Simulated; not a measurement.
The parent structure is ZnAu in the CsCl type structure (space group Pm-3m, No. 221; a = 3.1286 Å; relaxed with 0.1 eV smearing). Axes: x, y, z lie along the cube axes.

All numbers come from PBEsol, no spin-orbit coupling.

Base values:

The shortest interatomic distance is 5.120 bohr and the pressure comes out as 0.0 GPa.

Now apply this change: tensor shear ε_xy = +0.57 % (engineering shear γ = 0.0114); the atoms relax in the strained cell.

**Question.** What happens to the energy relative to the base, shortest interatomic distance and pressure?

**Answer.** The energy grows by 0.4 meV/atom; the shortest interatomic distance shrinks by 0.019 bohr, from 5.120 bohr to 5.101 bohr; the pressure (mean of the normal stresses, compression positive) remains 0.0 GPa.

No phonon test of stability was made.
